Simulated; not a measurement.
The parent structure is BaS in the rock salt structure (space group Fm-3m, No. 225; a = 6.429 Å). Axes: x, y, z lie along the cube axes.

Level of theory: PBE/PAW, without spin-orbit coupling.

One thing is altered: uniaxial strain ε_zz = −1.50 %, all other strain components held at zero, atoms relaxed at fixed cell.

Predict the stress tensor and what it implies for the stiffness.

Stress of the strained cell less that of the base (GPa, compression positive):
```
   0.27    0.00    0.00
   0.00    0.27    0.00
   0.00    0.00    1.49
```

Then −Δσ_ii/ε with ε = -0.0150 gives secant stiffness values (nonlinear terms included at this strain): C33 ≈ 99 GPa, C13 ≈ 18 GPa and C23 ≈ 18 GPa.

No phonon test of stability was made.
